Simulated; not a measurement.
## Size of the site moment on Cr (μB)

Cell A: Cr (bcc, Im-3m), 2 atoms in the cell; moments up on 1 and down on 1 atoms, k-point mesh 20×20×20 on the run's own vectors. Conventional cell: a = b = c = 2.864 Å, α = β = γ = 90.00°.

Cell B: Cr (bcc in a long cell, I4/mmm with its spin order), 21 atoms in the cell; antiferromagnetic with moments whose size varies along c as in a spin-density wave: with PBE up on 9 and down on 10 atoms, and weak on the other 2; k-point mesh 16×16×16 on the run's own vectors. Conventional cell: a = 2.8576 Å, b = 2.8576 Å, c = 60.0096 Å, α = 90.00°, β = 90.00°, γ = 90.00°.

Computed with an electronic-structure code (plane waves, PAW), its PAW set soft_1, cutoff 420 eV, 500 eV for r2SCAN. The structures are at rest with PBE; other levels are single points on them. Neutral cells; Fermi-Dirac smearing of at most 0.10 eV in the solids, energies taken to zero width. The lattices are those relaxed with PBE, so at other levels the solids can be strained, which adds to the spread. Larger cells are relaxed from a start prepared with the learned potential CHGNet, on a coarser mesh till forces fall under 0.03 eV/Å, which some starts already meet. No structure search was made; lower ones may exist. No search over spin orders was made beyond those shown. A dispersion term ran beside these levels; it doesn't touch the electrons. Spin density integrated in a sphere around each atom; mean over the atoms, with the range where they differ.

| system | PBE | r2SCAN |
|---|---|---|
| A | 0.95 | 2.05 |
| B | 0.68 (0.11 to 0.91) | ? |

Task: Fill in the missing entries.

Result: 
- B, r2SCAN: 1.88 (1.01 to 2.03)

The program is a first-principles code.
